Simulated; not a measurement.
Response to strain in LiNbO3

The parent structure is LiNbO₃ (space group R3c, No. 161).

```
LiNbO3
1.0
    2.59491     1.49817     4.67185
   -2.59491     1.49817     4.67185
    0.00000    -2.99635     4.67185
Li Nb O
2 2 6
Direct
  0.70263   0.70263   0.70263
  0.20263   0.20263   0.20263
  0.98385   0.98385   0.98385
  0.48385   0.48385   0.48385
  0.62628   0.87373   0.26322
  0.87373   0.26322   0.62628
  0.26322   0.62628   0.87373
  0.76322   0.37373   0.12628
  0.37373   0.12628   0.76322
  0.12628   0.76322   0.37373
```

Cartesian axes are those of the cell as printed.

Strains are applied to the cell and any free atomic positions relax; under stress the whole cell relaxes.

Levels (PAW): PBE (420 eV, no SOC); r2SCAN (500 eV, without spin-orbit coupling).

The base cell above is that of PBE; each level relaxes its own structures.

Notes on the quantities. energy relative to the base: free energy F.

```json
[
 {"case": "isotropic strain −4.45 %", "energy relative to the base, PBE": "+75 meV/atom", "energy relative to the base, r2SCAN": "+81 meV/atom"},
 {"case": "isotropic strain −0.63 %", "energy relative to the base, PBE": "+1.3 meV/atom", "energy relative to the base, r2SCAN": "+1.4 meV/atom"},
 {"case": "uniaxial strain ε_xx = −0.35 %", "energy relative to the base, PBE": "+0.1 meV/atom", "energy relative to the base, r2SCAN": "+0.1 meV/atom"},
 {"case": "uniaxial stress, 1 GPa compression along x", "energy relative to the base, PBE": "+0.2 meV/atom", "energy relative to the base, r2SCAN": "+0.2 meV/atom"},
 {"case": "uniaxial stress, 8 GPa tension along z", "energy relative to the base, PBE": "+12 meV/atom", "energy relative to the base, r2SCAN": "+11 meV/atom"},
 {"case": "uniaxial stress, 0.5 GPa tension along x", "energy relative to the base, PBE": "+0.1 meV/atom", "energy relative to the base, r2SCAN": "0.0 meV/atom"}
]
```

The two levels differ by at most about 6.1 meV/atom. Near ties aside, they put the cases in the same order.

Beyond what the load breaks, stability against distortions was not tested.
